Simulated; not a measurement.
GaAs: response to strain

The parent structure is GaAs in the zinc blende structure (space group F-43m, No. 216).

```xyz
2
Lattice="0.0000 2.8333 2.8333 2.8333 0.0000 2.8333 2.8333 2.8333 0.0000" Properties=species:S:1:pos:R:3 pbc="T T T"
Ga     0.0000     0.0000     0.0000
As     1.4167     1.4167     1.4167
```

Cartesian axes are those of the cell as printed.

Strains are applied to the cell and any free atomic positions relax.

All numbers come from r2SCAN, without spin-orbit coupling.

```json
[
 {"uniaxial strain ε_zz (%)": "-3", "band gap (eV)": "1.08"},
 {"uniaxial strain ε_zz (%)": "-2.5", "band gap (eV)": "1.06"},
 {"uniaxial strain ε_zz (%)": "-2", "band gap (eV)": "1.04"},
 {"uniaxial strain ε_zz (%)": "-1.5", "band gap (eV)": "1.02"},
 {"uniaxial strain ε_zz (%)": "-1", "band gap (eV)": "1.00"},
 {"uniaxial strain ε_zz (%)": "-0.5", "band gap (eV)": "?"},
 {"uniaxial strain ε_zz (%)": "0", "band gap (eV)": "0.96"}
]
```

**Question.** Fit E_g = E₀ + Dε (ε in %) to the rows shown and predict the withheld row.

**Answer.** Least squares on the printed values gives E₀ = 0.96 eV, D = -40.0 meV per % of strain (largest residual 0.00 eV); this predicts 0.98 eV, and the run gives 0.98 eV, in agreement.

Whether these cells are dynamically stable was not tested.
